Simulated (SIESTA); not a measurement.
## Convergence study of the k-point mesh for CdSe (P3m1, 4 atoms in the cell)

```yaml
crystal:
  lattice:
    - [2.14355, -3.71274, 0.00000]
    - [2.14355, 3.71274, 0.00000]
    - [0.00000, 0.00000, 6.98897]
  atoms:
    - { symbol: Cd, position: [0.66667, 0.33333, 0.50715] }
    - { symbol: Cd, position: [0.33333, 0.66667, 0.00000] }
    - { symbol: Se, position: [0.66667, 0.33333, 0.87600] }
    - { symbol: Se, position: [0.33333, 0.66667, 0.37600] }
```

Computed with GGA PBEsol, numerical atomic orbitals DZP, PseudoDojo PBEsol standard norm-conserving potentials (rewritten from UPF to PSML) in SIESTA 5.4.2.

Base settings: XC.functional = GGA; XC.authors = PBEsol; potentials = PseudoDojo PBEsol standard; PAO.BasisSize = DZP; PAO.EnergyShift = 0.01 Ry; MeshCutoff = 300 Ry; kgrid.MonkhorstPack = 6 6 3; OccupationFunction = FD; ElectronicTemperature = 580.23 K; MaxSCFIterations = 150.

The second cell is the first with its lattice scaled by 0.98.

Only quantities that move along the ladder and can be compared are tabulated.

Core times come from one kind of shared machine, to one figure; runs under 30 s give none.

The starting cell has typed, rounded lattice constants, without a prior relaxation at this level. Its lattice was rescaled by up to half a per cent. One atom was moved a little off its site on purpose. Values carry the incompleteness of an atom-centred basis.

Steps (kgrid.MonkhorstPack): 2 2 1; 3 3 2; 4 4 2; 4 4 3; 5 5 3; 6 6 3; 6 6 4; 7 7 4; 8 8 4; 9 9 5; 10 10 6; 12 12 6; 13 13 7; 14 14 8; 16 16 9; 17 17 9; 19 19 10.

Q: What is the coarsest kgrid.MonkhorstPack that holds the forces within 0.02 eV/Å of the last step, with all finer ones?

A: 4 4 2, at about 0.2 of the last step's time; the step before is off by 0.054 eV/Å.

Q: What is the coarsest kgrid.MonkhorstPack that holds the pressure within 0.1 GPa of the last step, with all finer ones?

A: 4 4 2, at about 0.2 of the last step's time; the step before is off by 0.35 GPa.

| kgrid.MonkhorstPack | free energy less the last step's (meV/atom) | energy of the compressed cell less the first (meV/atom) | pressure (GPa) | largest difference of a force vector from the last step's (eV/Å) | gap on the mesh (eV) | core time / last (rough) |
|---|---|---|---|---|---|---|
| 2 2 1 | 246.02 | 26.75 | 0.74 | 0.192 | 0.713 | – |
| 3 3 2 | 53.10 | 20.36 | 0.12 | 0.054 | 0.781 | – |
| 4 4 2 | 12.85 | 17.12 | -0.18 | 0.015 | 0.802 | 0.2 |
| 4 4 3 | 12.29 | 17.53 | -0.14 | 0.014 | 0.801 | – |
| 5 5 3 | 3.89 | 16.74 | -0.22 | 0.004 | 0.807 | – |
| 6 6 3 | 1.69 | 16.57 | -0.23 | 0.002 | 0.809 | – |
| 6 6 4 | 1.11 | 16.56 | -0.23 | 0.001 | 0.809 | – |
| 7 7 4 | 0.47 | 16.52 | -0.23 | 0.001 | 0.810 | – |
| 8 8 4 | 0.25 | 16.52 | -0.23 | 0.000 | 0.810 | – |
| 9 9 5 | 0.10 | 16.53 | -0.23 | 0.000 | 0.811 | 0.2 |
| 10 10 6 | 0.05 | 16.53 | -0.23 | 0.000 | 0.811 | 0.3 |
| 12 12 6 | 0.02 | 16.54 | -0.23 | 0.000 | 0.811 | 0.4 |
| 13 13 7 | 0.01 | 16.54 | -0.23 | 0.000 | 0.811 | 0.3 |
| 14 14 8 | 0.00 | 16.54 | -0.23 | 0.000 | 0.811 | 0.6 |
| 16 16 9 | 0.00 | 16.54 | -0.23 | 0.000 | 0.811 | 0.5 |
| 17 17 9 | 0.00 | 16.54 | -0.23 | 0.000 | 0.811 | 0.7 |
| 19 19 10 | 0.00 | 16.54 | -0.23 | 0.000 | 0.811 | 1 |

The energy difference between the two cells stays within 1 meV/atom of the last step's from 4 4 2 on, the total only from 7 7 4 on: much of the error is common to both cells and cancels.

Two neighbours can agree and both be off: 4 4 2 and 4 4 3 differ by 0.56 meV/atom in the free energy, yet lie about 12 meV/atom from the last step.
